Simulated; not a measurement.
Consider Cu in the fcc (Cu type) structure (space group Fm-3m, No. 225; a = 3.564 Å).

The other end (x = 1) is Ni in the fcc (Cu type) structure (space group Fm-3m, No. 225; ferromagnetic): 10.38 Å³/atom, gap zero.

Level of theory: PBEsol (PAW, no spin-orbit coupling).

Base values:

```
Item                             Value
-----------------------------  -------
Shortest interatomic distance  2.520 Å
```

Modification: a fraction x = 0.667 of the Cu sites is given to Ni, ordered in a cell of 3 atoms (starting symmetry P-3m1) and fully relaxed.

Starting cell:

```yaml
crystal:
  lattice:
    - [-1.74855, 0.00000, -1.74855]
    - [1.74855, -1.74855, 0.00000]
    - [-3.49710, -3.49710, 3.49710]
  atoms:
    - { symbol: Ni, position: [0.00000, 0.00000, 0.00000] }
    - { symbol: Ni, position: [0.33333, 0.66667, 0.66667] }
    - { symbol: Cu, position: [0.66667, 0.33333, 0.33333] }
```

Estimate the effect on the shortest interatomic distance.

The shortest interatomic distance falls by 0.082 Å, from 2.520 Å to 2.438 Å.

What happens to the mixing energy?

The mixing energy is +0.02 eV/atom (to 0.01 eV only: unlike meshes or grids).

The magnetic state is the one reached from the starting moments; the real material's order can differ, and small cells can't hold many antiferromagnetic ones. These are small ordered cells, not random alloys; other orderings at the same x differ. No phonon test of stability was made. Spin-polarised in the final run: CuNi2 and Ni; the other runs are not.
